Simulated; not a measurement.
Start of a relaxation of NbP (0 0 1) on germanium (1 1 1) (film strained to the substrate, started from cuts of the bulks and a machine-learned relaxation; slabs Ge40 and Nb24P24, which can lie off the formulas), prepared with a machine-learned potential:

```xyz
88
Lattice="10.7760 0.0000 -0.0183 2.3091 6.6659 -0.0345 0.5954 2.7656 24.2271" Properties=species:S:1:pos:R:3 pbc="T T T"
Ge     7.8172     2.4463     0.7012
Ge     4.8095     3.4668     0.6461
Ge     9.1542     5.6923     0.6372
Ge     3.8369     0.0956     0.7203
Ge     1.5860     4.5922     0.5902
Ge    10.0145     1.6554     1.5146
Ge     5.4520     3.5149     3.0374
Ge     8.7063     6.1196     3.0320
Ge     1.6126     0.8382     1.5243
Ge     1.6684     4.8323     3.0593
Ge    11.0542     6.8715     3.5785
Ge     4.5542     1.1792     3.5117
Ge     7.9555     3.7502     3.5634
Ge     4.0425     5.5578     3.5234
Ge     0.8450     2.5424     3.6756
Ge    10.9521     6.7302     6.0776
Ge     4.7121     1.3332     6.0025
Ge     7.8944     4.0251     6.0517
Ge     4.0454     5.3632     6.0269
Ge     0.9157     2.7519     6.1750
Ge    10.1614     4.5466     6.9875
Ge     6.3339     5.7972     6.8908
Ge     7.0274     1.8227     6.8249
Ge     3.2619     3.1544     6.9045
Ge     2.5165     7.1453     6.8624
Ge    10.2200     4.6238     9.5261
Ge     6.2732     5.8954     9.4079
Ge     6.9989     1.8923     9.3029
Ge     3.3501     3.1754     9.4204
Ge     2.5918     7.1468     9.3261
Ge     9.4109     2.3103     9.9295
Ge     5.6291     3.6778    10.3499
Ge     8.5449     6.3863    10.2553
Ge     4.7881     7.7046    10.3368
Ge     1.8580     4.9532    10.2782
Ge     9.0241     1.1755    12.0592
Ge     6.1451     3.7045    12.9235
Ge     7.9991     6.7271    12.7296
Ge     4.3931     8.0488    12.9088
Ge     2.4964     4.8962    12.7501
Nb     3.7657     6.7843    20.9649
Nb     2.6171     3.4480    20.9835
Nb     8.1418     9.0003    20.8954
Nb     6.9869     5.6677    20.9117
Nb    11.3678     7.8789    20.9487
Nb    10.2067     4.5490    20.9663
Nb     3.2546     5.0958    23.7075
Nb     4.4186     8.4618    23.6776
Nb     7.5694     7.3585    23.5969
Nb     6.4234     4.0165    23.6119
Nb    10.7222     6.2368    23.6873
Nb     9.5831     2.9424    23.6895
P     12.3736     5.6535    21.8769
P     13.5404     9.0195    21.8493
P      5.9549     7.8958    21.7753
P      4.7984     4.5643    21.7984
P      9.1798     6.7786    21.7797
P      8.0233     3.4444    21.7892
P     12.9670     7.2136    13.5403
P     11.2203     4.0757    13.6474
P      3.9490     3.0854    13.5717
P      5.7328     6.2020    13.5555
P      7.3570     1.6914    13.5780
P      9.0809     4.8043    13.6531
Nb    12.3458     5.6142    15.4217
Nb    11.2126     2.2594    15.4174
Nb     5.9468     7.9068    15.3947
Nb     4.8332     4.5615    15.4099
Nb     9.1599     6.7148    15.4240
Nb     7.9741     3.3768    15.4217
Nb    12.9554     7.3150    18.1670
Nb    11.7943     3.9791    18.2105
Nb     4.2060     2.8852    18.1952
Nb     5.3841     6.2106    18.1778
Nb     9.7414     8.4278    18.1625
Nb     8.5902     5.0871    18.2013
P      3.7963     6.7397    16.2999
P      2.5934     3.4364    16.3123
P      5.7945     2.3121    16.3205
P      7.0083     5.6401    16.2961
P     11.3371     7.8435    16.2916
P     10.1786     4.4942    16.3473
P      3.1988     5.1092    19.1024
P      4.3501     8.4307    19.0834
P      7.5597     7.3277    19.0501
P      6.4000     3.9873    19.0673
P     10.7785     6.2127    19.0883
P      9.6198     2.8647    19.1046
```

Calculation: PBE (plane waves to 420 eV, PAW). No spin–orbit coupling; the runs are not spin-polarised. Its k-point mesh 3×4×1, Fermi–Dirac width 0.05 eV.

Held fixed: cell quantities a, b, gamma; free forces relaxed under 0.04 eV/Å.

What does it relax into, and how much energy is released?

The energy falls by 5.178 eV, and the end has space group P1.

```xyz
88
Lattice="10.7749 -0.0039 -0.1562 2.3064 6.6564 -0.3755 0.2833 1.6271 23.6521" Properties=species:S:1:pos:R:3 pbc="T T T"
Ge     8.2758     3.1525     0.1995
Ge     4.9684     4.2607     0.0726
Ge     9.4103     6.4613    -0.0962
Ge     3.7861     0.9747     0.3984
Ge     1.8263     5.4508     0.1135
Ge     9.1630     1.2126     2.2811
Ge     5.4471     2.4511     2.2895
Ge     8.1626     5.2348     2.1180
Ge     2.0634    -0.0912     2.4311
Ge     1.4466     3.7284     2.1103
Ge    10.6484     5.6323     2.8515
Ge     4.3656     0.3981     3.3968
Ge     7.6731     3.0000     3.2994
Ge     3.7851     4.2791     3.0620
Ge     0.6367     1.7140     3.4023
Ge    10.6829     5.7564     5.3941
Ge     4.4809     0.5072     5.8703
Ge     7.6719     3.1927     5.7807
Ge     3.8237     4.4337     5.5780
Ge     0.7116     1.8769     5.9006
Ge     9.9788     3.6750     6.6050
Ge     6.0775     4.9905     6.5014
Ge     6.8380     0.9512     6.5020
Ge     3.0366     2.3457     6.7044
Ge     2.2730     6.2590     6.2544
Ge    10.0153     3.8349     9.1354
Ge     6.1089     5.2002     9.0254
Ge     6.9060     1.1328     8.9654
Ge     3.1353     2.5134     9.2215
Ge     2.3075     6.4529     8.7262
Ge     9.2265     1.5651     9.7248
Ge     5.5331     2.9637     9.9419
Ge     8.4234     5.7275     9.8313
Ge     4.5062     7.0458     9.7344
Ge     1.6448     4.3648    10.0064
Ge     8.6546    -0.0864    11.4744
Ge     6.2852     3.0141    12.4657
Ge     7.5108     6.3343    12.2878
Ge     3.9450     7.5466    12.2618
Ge     2.7376     4.2628    12.4691
Nb     3.6304     6.2435    20.2555
Nb     2.4866     2.9076    20.4322
Nb     8.0001     8.4590    20.0850
Nb     6.8232     5.1363    20.2777
Nb    11.1999     7.3533    20.0894
Nb    10.0341     4.0182    20.2678
Nb     2.9831     4.7551    23.0846
Nb     4.2774     8.0992    22.9390
Nb     7.5003     6.9507    22.9634
Nb     6.2777     3.6348    23.1696
Nb    10.7475     5.7978    22.8844
Nb     9.5304     2.5700    23.1563
P     12.2343     5.1530    21.0340
P     13.4045     8.5339    20.9113
P      5.8267     7.3976    21.0796
P      4.6612     4.0695    21.2741
P      9.0318     6.2891    21.0812
P      7.8750     2.9606    21.2842
P     12.5516     6.5141    12.7957
P     11.0158     3.2449    12.8295
P      3.9903     1.9519    12.8249
P      5.0897     5.2931    12.6379
P      7.3420     0.8598    13.1493
P      8.8511     3.9929    12.8196
Nb    12.1203     4.7766    14.6273
Nb    11.0167     1.5885    14.8310
Nb     5.7167     7.0599    14.5018
Nb     4.5821     3.7201    14.6915
Nb     8.9148     5.8882    14.6140
Nb     7.8060     2.6973    14.8176
Nb    12.7597     6.6521    17.3126
Nb    11.6221     3.3214    17.5273
Nb     4.0481     2.2148    17.6768
Nb     5.1913     5.5510    17.4907
Nb     9.5563     7.7643    17.3079
Nb     8.3846     4.4418    17.5236
P      3.5759     5.9868    15.5795
P      2.4342     2.6735    15.7743
P      5.5965     1.5598    15.7778
P      6.7519     4.9055    15.5973
P     11.1280     7.1098    15.4190
P      9.9766     3.7888    15.6796
P      3.0348     4.4836    18.4759
P      4.1809     7.8065    18.2859
P      7.3845     6.7044    18.3104
P      6.2257     3.3722    18.4977
P     10.5938     5.5945    18.3155
P      9.4424     2.2580    18.5016
```
